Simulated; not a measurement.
Hypothetical P4_2/mnm MgO, carrier doping

The reference is MgO (space group P4_2/mnm, No. 136; a = 5.565 Å, c = 3.292 Å; a hypothetical phase, not in the database extracts checked).

Carriers are added at fixed cell with a uniform background, and the atoms are relaxed at each doping, so the gap shifts include their relaxation. All runs are without spin polarisation; whether the holes would spin-polarise was not tested; the Fermi–Dirac width is that of 300 K.

Calculations: unnamed code, PBE, PAW, cutoff 420 eV, spin-orbit coupling left out.

Notes on the quantities. Fermi level from band edge: Fermi level relative to the doped band's edge (positive inside the band; to 0.05 eV).

```json
[
 {"variant": "undoped", "gap between the host's bands": "3.38 eV", "Fermi level from band edge": "–"},
 {"variant": "electrons 2.0×10^21 cm⁻³", "gap between the host's bands": "3.29 eV", "Fermi level from band edge": "+1.25 eV"},
 {"variant": "electrons 3.0×10^21 cm⁻³", "gap between the host's bands": "3.25 eV", "Fermi level from band edge": "+1.50 eV"},
 {"variant": "electrons 5.0×10^21 cm⁻³", "gap between the host's bands": "3.16 eV", "Fermi level from band edge": "+1.95 eV"},
 {"variant": "electrons 1.0×10^22 cm⁻³", "gap between the host's bands": "2.96 eV", "Fermi level from band edge": "+2.70 eV"},
 {"variant": "holes 2.0×10^21 cm⁻³", "gap between the host's bands": "3.50 eV", "Fermi level from band edge": "+0.05 eV"},
 {"variant": "holes 3.0×10^21 cm⁻³", "gap between the host's bands": "3.56 eV", "Fermi level from band edge": "+0.10 eV"},
 {"variant": "holes 5.0×10^21 cm⁻³", "gap between the host's bands": "3.67 eV", "Fermi level from band edge": "+0.10 eV"},
 {"variant": "holes 1.0×10^22 cm⁻³", "gap between the host's bands": "3.95 eV", "Fermi level from band edge": "+0.15 eV"}
]
```

Carriers are added with a uniform compensating background; total energy and stress of such cells depend on the potential's zero and are not compared; many-body gap narrowing is missing at this level. Semilocal Kohn–Sham gaps tend to fall short of experiment. Stability against distortions was not tested.
